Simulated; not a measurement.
# (ZnO)6/(TaC)6 rock salt (001) superlattice on ZnO (ZnO held in this type, which need not be the stable form)

A (001) superlattice of 6 layers of ZnO and 6 of TaC (both in the rock salt type), in-plane lattice that of ZnO; the cell holds Zn6O6Ta6C6 (ZnO held in this type, which need not be the stable form). TaC is a metal, and barriers are from its Fermi level to the edges of the other layer.

The numbers are results of PBE (plane waves to 420 eV, PAW), not measurements. No spin–orbit coupling; the runs are not spin-polarised. Its k-point mesh 12×12×2, Fermi–Dirac width 0.05 eV.

- period: 26.73 Å
- in-plane lattice vector: 3.062 Å
- strain of bulk TaC held on this lattice, in plane and along the normal: -3.25 %, then +1.29 %
- hole barrier (PBE): 2.03 eV

This is more than the PBE gap of bulk rock salt ZnO (0.75 eV), so the Fermi level lies above the bulk-like conduction-band edge of ZnO. At this level the contact has no electron barrier, and electrons can spill from TaC into ZnO and shift the alignment. PBE gives too small a gap for ZnO, so the value shouldn't be read as an ordinary Schottky barrier.

```yaml
crystal:
  lattice:
    - [3.06177, 0.00000, 0.00000]
    - [0.00000, 3.06177, 0.00000]
    - [0.00000, 0.00000, 26.72777]
  atoms:
    - { symbol: Zn, position: [0.00000, 0.00000, 0.99919] }
    - { symbol: O, position: [0.50000, 0.50000, 0.99786] }
    - { symbol: Zn, position: [0.50000, 0.50000, 0.08066] }
    - { symbol: O, position: [0.00000, 0.00000, 0.07941] }
    - { symbol: Zn, position: [0.00000, 0.00000, 0.16178] }
    - { symbol: O, position: [0.50000, 0.50000, 0.16142] }
    - { symbol: Zn, position: [0.50000, 0.50000, 0.24297] }
    - { symbol: O, position: [0.00000, 0.00000, 0.24333] }
    - { symbol: Zn, position: [0.00000, 0.00000, 0.32408] }
    - { symbol: O, position: [0.50000, 0.50000, 0.32533] }
    - { symbol: Zn, position: [0.50000, 0.50000, 0.40556] }
    - { symbol: O, position: [0.00000, 0.00000, 0.40689] }
    - { symbol: Ta, position: [0.00000, 0.00000, 0.49433] }
    - { symbol: C, position: [0.50000, 0.50000, 0.48862] }
    - { symbol: Ta, position: [0.50000, 0.50000, 0.57611] }
    - { symbol: C, position: [0.00000, 0.00000, 0.57505] }
    - { symbol: Ta, position: [0.00000, 0.00000, 0.65803] }
    - { symbol: C, position: [0.50000, 0.50000, 0.66118] }
    - { symbol: Ta, position: [0.50000, 0.50000, 0.74672] }
    - { symbol: C, position: [0.00000, 0.00000, 0.74357] }
    - { symbol: Ta, position: [0.00000, 0.00000, 0.82864] }
    - { symbol: C, position: [0.50000, 0.50000, 0.82970] }
    - { symbol: Ta, position: [0.50000, 0.50000, 0.91042] }
    - { symbol: C, position: [0.00000, 0.00000, 0.91612] }
```
